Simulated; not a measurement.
An input (PBEsol, no spin-orbit coupling):

Input:
```yaml
crystal:
  lattice:
    - [5.0156260413, 0, 0]
    - [2.5078130207, 4.3436595677, 0]
    - [2.5078130207, -1.4478865226, 4.0194037081]
  atoms:
    - { symbol: K, position: [0, 0, 0] }
    - { symbol: I, position: [0, 0.5, 0.5] }
basis: { ecutwfc: 420, ecutrho_ratio: 4, xc_grid: 2, fft_grid_basis: typed }
kpoints: { mp_grid: { grid: [8, 8, 8] } }
hamiltonian:
  xc: pbesol
  dispersion: none
  pseudopotentials: { kind: paw }
scf: { occupations: { method: fermi_dirac, width: 0.05 } }
relax: { f_tol: 0.005, max_steps: 50, cell: { stress_tol: 0.01, fix: [a, b, gamma] } }
output: { forces: true, stress: true }
checkpoint: { write: state.ck, write_every: 1000 }
```

**Question.** Which symmetry and how many k-points will the program report, and about how many plane waves at Γ?

**Answer.** Space group R-3m (ITA 166) with 12 operations, k-points 65 of 512, and 1735 plane waves at Γ.

The cells carry an imposed strain or load. No phonon test of stability was made. The cell was made from KI in the rock salt structure (space group Fm-3m, No. 225) by this change: biaxial strain +1.25 %, plane normal [111], relaxed out of plane.
